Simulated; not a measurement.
BeSnN₂ (model structure, started from the beta NaFeO2 type, Pna2₁, No. 33, 16 atoms in the cell), treated with dielectric-dependent PBEsol hybrid (PAW).

Settings: plane-wave cutoff 460 eV, 4×4×4 k mesh, Fermi–Dirac smearing 0.01 eV, exact-exchange fraction 0.148 as found, scalar-relativistic PAW data made under PBE.

Cell (relaxed with PBEsol):

BeSnN₂ is taken in the orthorhombic space group Pna2₁ (No. 33), Pearson symbol oP16. Lattice parameters: a = 5.486 Å, b = 6.221 Å, c = 5.098 Å, α = β = γ = 90.00°. Be on 4a is surrounded by 4 N at 1.752–1.828 Å (tetrahedral). Sn on 4a is surrounded by 4 N at 2.047–2.087 Å (tetrahedral). N1 on 4a is surrounded by 2 Be at 1.788–1.828 Å and 2 Sn at 2.085–2.087 Å (tetrahedral). N2 on 4a is coordinated by 2 Be at 1.752–1.773 Å and 2 Sn at 2.047–2.075 Å (tetrahedral). (Neighbours: up to the widest gap in distance over summed covalent radii, below 1.35, at either atom; cation-cation and far metal-metal contacts left out.)

Problem. What does this level give for the band gap?

Solution. 
band gap: 2.38 eV (on the SCF k mesh)

Note: the relaxation could raise the start's symmetry but not lower it, so the cell can be a saddle point; cell and atoms aren't relaxed at this level (largest force component 0.20 eV/Å, pressure -3.0 GPa).

Spin–orbit coupling is not included.

Static lattice: no zero-point or thermal effects.

It cost roughly 22 core-minutes of CPU time.

A model structure was made by putting elements into a prototype or built by hand; it is no filed structure, need not be a known phase, and can be a saddle point held by its symmetry.
